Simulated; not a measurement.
Step 1 of the relaxation of Te on the Cd site in zinc-blende CdTe, charge 0: positions (Å) and forces (eV/Å). The numbers are results of PBE, PAW (plane waves to 420 eV), not measurements. 2×2×2 shifted k-points, no spin polarisation. The relaxation began from host sites, with small random moves. Other starts of this defect can end lower.

```
64
Lattice="13.2400 0.0000 0.0000 0.0000 0.0000 -13.2400 0.0000 13.2400 0.0000" Properties=species:S:1:pos:R:3:forces:R:3 pbc="T T T"
Te     0.0353     0.0094    -0.0476    0.7669    0.3897   -0.6840
Cd     0.0052     3.3031    -3.3124    0.0476    0.0937   -0.0830
Cd     3.3023     3.3056    -0.0013    0.1278    0.1119   -0.0380
Cd     3.3128     0.0006    -3.3185    0.0562    0.0964   -0.0306
Te     1.6481     4.9592    -1.6544    0.0254    0.0011    0.0015
Te     1.6600     1.6600    -4.9706   -0.0318   -0.0478    0.0423
Te     4.9714     1.6598    -1.6590   -0.0828   -0.0513    0.0292
Te     4.9612     4.9649    -4.9732    0.0210    0.0067    0.0844
Cd    -0.0035     6.6240    -0.0073    0.0270   -0.0124    0.0372
Cd    -0.0047     9.9232    -3.3064   -0.1814   -0.2332   -0.1937
Cd     3.3096     9.9349     0.0075    0.0709   -0.1190    0.0429
Cd     3.3116     6.6279    -3.3061    0.0017   -0.0596   -0.0276
Te     1.5980    11.5710    -1.6676    0.7419   -0.5526   -0.3945
Te     1.6640     8.2746    -4.9650   -0.0594    0.0119    0.0322
Te     4.9608     8.2707    -1.6617    0.0000    0.0945    0.0279
Te     4.9676    11.5893    -4.9576   -0.0997   -0.0657    0.0009
Cd    -0.0046    -0.0002    -6.6123    0.0226    0.0043   -0.0364
Cd     0.0063     3.3143    -9.9252   -0.0331   -0.0250    0.0276
Cd     3.3108     3.3171    -6.6145    0.0250   -0.0083   -0.0656
Cd     3.3039     0.0065    -9.9311    0.1658   -0.1232    0.2134
Te     1.6568     4.9597    -8.2821    0.0286    0.0188    0.0198
Te     1.6866     1.6049   -11.5947    0.3870    0.8022    0.7595
Te     4.9677     1.6506    -8.2676   -0.0489    0.0234   -0.0255
Te     4.9699     4.9681   -11.5781   -0.0856   -0.0503   -0.0325
Cd    -0.0032     6.6119    -6.6224   -0.0267    0.0220   -0.0088
Cd    -0.0008     9.9383    -9.9333   -0.0656   -0.1056    0.0500
Cd     3.3014     9.9289    -6.6174    0.0485    0.0255   -0.0203
Cd     3.3079     6.6287    -9.9300    0.0536   -0.0381    0.0284
Te     1.6488    11.5873    -8.2811    0.0208    0.0094    0.0416
Te     1.6619     8.2698   -11.5824   -0.0584    0.0437   -0.0330
Te     4.9664     8.2737    -8.2662   -0.0370    0.0412   -0.0366
Te     4.9637    11.5858   -11.5761   -0.0374    0.0187   -0.0563
Cd     6.6126    -0.0015     0.0049    0.0502    0.0027   -0.0189
Cd     6.6290     3.3103    -3.3105   -0.0063    0.0378   -0.0356
Cd     9.9261     3.3088    -0.0080   -0.0787    0.0722    0.0476
Cd     9.9350     0.0014    -3.3173   -0.1505   -0.0660   -0.0940
Te     8.2804     4.9578    -1.6550   -0.0563    0.0754   -0.0065
Te     8.2685     1.6515    -4.9598    0.0454    0.0392   -0.0540
Te    11.5492     1.6780    -1.6973   -0.7190    0.5571   -0.4454
Te    11.5857     4.9620    -4.9565    0.0203   -0.0213   -0.0173
Cd     6.6232     6.6267     0.0051    0.0329   -0.0167    0.0096
Cd     6.6207     9.9387    -3.3121    0.0377   -0.0625   -0.0049
Cd     9.9332     9.9365     0.0053   -0.1659   -0.1335   -0.0369
Cd     9.9355     6.6130    -3.3087   -0.0429    0.0166   -0.0108
Te     8.2793    11.5905    -1.6606   -0.0166   -0.0135    0.0274
Te     8.2811     8.2726    -4.9712   -0.0392   -0.0080    0.0576
Te    11.5831     8.2690    -1.6485   -0.0190    0.0288   -0.0412
Te    11.5928    11.5868    -4.9608   -0.0289   -0.0321   -0.0018
Cd     6.6170    -0.0032    -6.6121    0.0435    0.0015   -0.0309
Cd     6.6133     3.3040    -9.9305    0.0220    0.0092    0.0143
Cd     9.9331     3.3185    -6.6197   -0.0654   -0.0016    0.0215
Cd     9.9299     0.0081    -9.9261   -0.0258   -0.1461   -0.0162
Te     8.2716     4.9699    -8.2817    0.0121   -0.0568    0.0202
Te     8.2816     1.6586   -11.5900   -0.0311   -0.0209    0.0125
Te    11.5789     1.6517    -8.2693    0.0643    0.0274   -0.0373
Te    11.5879     4.9596   -11.5916    0.0277   -0.0330   -0.0033
Cd     6.6146     6.6155    -6.6256    0.0384    0.0130    0.0239
Cd     6.6197     9.9245    -9.9371    0.0357   -0.0048    0.0782
Cd     9.9228     9.9306    -6.6253    0.0119    0.0046   -0.0003
Cd     9.9357     6.6131    -9.9290   -0.0143    0.0473    0.0031
Te     8.2705    11.5863    -8.2673   -0.0350    0.0104   -0.0298
Te     8.2739     8.2784   -11.5768    0.0038   -0.0575   -0.0490
Te    11.5791     8.2747    -8.2682    0.0566   -0.0137   -0.0184
Te    11.5606    11.5322   -11.5996   -0.7983   -0.5783    0.9648
```

The cell's energy here lies 1.68 eV above the relaxed end, reached after 11 steps.
